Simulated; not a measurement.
MgI2, response to strain

The parent structure is MgI2 in the CdI2 type structure (space group P-3m1, No. 164; layered, stacked along the Cartesian z axis).

```
MgI2
1.0
    4.12435     0.00000     0.00000
   -2.06218     3.57179     0.00000
    0.00000     0.00000     6.83112
Mg I
1 2
Cartesian
  0.00000   0.00000   0.00000
  0.00000   2.38120   1.67716
  2.06218   1.19060   5.15396
```

Cartesian axes are those of the cell as printed.

Strains are applied to the cell and any free atomic positions relax; under biaxial strain the out-of-plane vector relaxes too.

The values are results of PBE-D3(BJ) (plane waves to 420 eV, PAW, no SOC), not measurements.

Candidates:
(a) biaxial strain +0.50 %, plane normal [001], relaxed out of plane
(b) biaxial strain −1.00 %, plane normal [001], relaxed out of plane
(c) biaxial strain −3.00 %, plane normal [001], relaxed out of plane

Notes on the quantities. in-plane stress: mean in-plane stress (compression positive).

Task: Order them by in-plane stress, highest first.

Result: (c) biaxial strain −3.00 %, plane normal [001], relaxed out of plane (+2.1 GPa), (b) biaxial strain −1.00 %, plane normal [001], relaxed out of plane (+0.6 GPa), (a) biaxial strain +0.50 %, plane normal [001], relaxed out of plane (-0.3 GPa)

Whether these cells are dynamically stable was not tested.

The program is an electronic-structure code.
